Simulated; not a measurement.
Levels about the gap of amorphous Si₈₀O₄₀ (120 atoms in a cell of 2263 Å³, 2.12 g/cm³; zone centre alone, so wide bands show as single levels with stretches between that a denser mesh fills), at the geometry that PBE relaxed, where it gives -1.0 GPa on a denser mesh. The participation number counts the atoms over which a state spreads; weights are charges in smoothed Voronoi cells. The levels come from a single point, so bond lengths are those of that geometry. Method of the levels: PBE, scalar-relativistic without spin-orbit coupling. Sampling: the zone centre alone; Fermi-Dirac width 0.02 eV; no spin polarisation. The usual formal charges leave 240 electrons over, which in so silicon-rich an oxide mostly fill Si–Si bonds. Levels of under-coordinated atoms can lie in the gap, so the level spacing at the Fermi energy needn't be the gap between the bands. At PBE the lowest empty level is the most localised of those listed, though it still spreads over some 13.5 atoms. So small a spacing can change with the k-mesh, so it is a value of this cell and mesh.

Preparation: random packing, a CHGNet melt and quench, and a DFT relaxation. O atoms were pushed apart under 1.9 Å during the dynamics, to hinder bonds among them. The hot cell started wider than the set density and was brought back towards it in steps. It is the lowest in DFT energy of 4 quenches. It is a model cell: composition and starting density were chosen by hand, and all elements were melted together. No dispersion term was used. A short ab initio anneal came between quench and relaxation. Its density started from a set value of 2.12 and ended at 2.12 g/cm³. The quench (nominally 590 K/ps over its main leg) was far faster than any real one, so the model tends to hold more defects than a real film. Values belong to this one cell and scatter from quench to quench. The volume was held where the preparation left it and the shape relaxed, at a PBE pressure of -1.0 GPa (tension). Stress components on the final sampling reach 1.1 GPa. On a 2×2×2 Γ-centred mesh force components of up to 0.14 eV/Å stay, since the relaxation ran on the zone centre alone.

| E - E(highest filled), eV | filling | participation number | largest on | weight Si | weight O |
|---|---|---|---|---|---|
| -0.70 | filled | 42.7 | Si, 3 neighbours | 0.87 | 0.13 |
| -0.62 | filled | 21.8 | Si, 3 neighbours | 0.88 | 0.12 |
| -0.55 | filled | 16.7 | Si, 3 neighbours | 0.88 | 0.12 |
| -0.49 | filled | 34.5 | Si, 3 neighbours | 0.87 | 0.13 |
| -0.44 | filled | 21.7 | Si, 3 neighbours | 0.87 | 0.13 |
| -0.19 | filled | 37.6 | Si, 2 neighbours | 0.91 | 0.09 |
| 0.00 | filled | 29.1 | Si, 4 neighbours | 0.91 | 0.09 |
| 0.14 | empty | 13.5 | Si, 3 neighbours | 0.90 | 0.10 |
| 0.19 | empty | 31.1 | Si, 3 neighbours | 0.90 | 0.10 |
| 0.45 | empty | 42.6 | Si, 4 neighbours | 0.89 | 0.11 |
| 0.54 | empty | 46.8 | Si, 4 neighbours | 0.90 | 0.10 |
| 0.65 | empty | 52.2 | Si, 4 neighbours | 0.90 | 0.10 |
| 0.78 | empty | 42.9 | Si, 3 neighbours | 0.90 | 0.10 |
| 0.93 | empty | 31.6 | Si, 3 neighbours | 0.88 | 0.12 |

Most localised among these is the empty level at +0.14 eV, with its largest weight on a Si atom, which has 3 neighbours (Si 2.32 Å, Si 2.33 Å, Si 2.35 Å).
